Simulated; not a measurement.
Predicting one run from its neighbours: the energy of slabs against their depth, a (100) slab of MgH2 (cut from a parent of space group no. 136; 6 atoms in the cell)

```yaml
crystal:
  lattice:
    - [4.53356, 0.00000, 0.00000]
    - [0.00000, 3.02906, 0.00000]
    - [0.00000, 0.00000, 18.04398]
  atoms:
    - { symbol: Mg, position: [0.00000, 0.00000, 0.56281] }
    - { symbol: Mg, position: [0.50000, 0.50000, 0.43719] }
    - { symbol: H, position: [0.30400, 0.00000, 0.38794] }
    - { symbol: H, position: [0.19600, 0.50000, 0.51357] }
    - { symbol: H, position: [0.80400, 0.50000, 0.61206] }
    - { symbol: H, position: [0.69600, 0.00000, 0.48643] }
```
(The smallest cell of the table.)

Computed with PBE, PAW files (plane waves).

Base settings: basis.ecutwfc = 420 eV; kpoints.mp_grid.grid = 5 7 1; hamiltonian.xc = pbe; hamiltonian.pseudopotentials = {kind: paw} (the program's default PAW files); scf.occupations.method = fermi_dirac; scf.occupations.width = 0.01 eV.

The starting cell has typed, rounded lattice constants, without a prior relaxation at this level. The slab is cut from that crystal, and its faces are unrelaxed. Its lattice was rescaled by up to half a per cent.

Deep slabs follow E = 2Aγ + N·e, so a straight line through E against N gives the surface energy without a separate bulk run; a round N·e is taken off to keep the numbers short. The area A is 13.732 Å².

| atoms N | E − N·(-651.998 eV) (eV) |
|---|---|
| 6 | 0.9546 |
| 12 | 0.7635 |
| 18 | ? |
| 24 | 0.3737 |
| 30 | 0.1787 |
| 36 | -0.0163 |

Question: Fit the line to the 5 rows given and predict the withheld one.

Answer: Means: x̄ = 21.600, ȳ = 0.45084. Σ(x − x̄)(y − ȳ) = -20.06 and Σ(x − x̄)² = 619.2, so b = -0.03239 and a = ȳ − b·x̄ = 1.1505; γ = a/2A = 0.671 J/m² (unrelaxed) and e = -652.0304 eV per atom. The largest residual of the fitted rows is 0.0017. At x = 18 the line gives 0.5675 eV. The run gave 0.5686 eV, a miss of 0.0011 eV. The rows were chosen because the form fits them, the withheld one included, so this shows the method and is no test of the form.

Keys are those of the program.
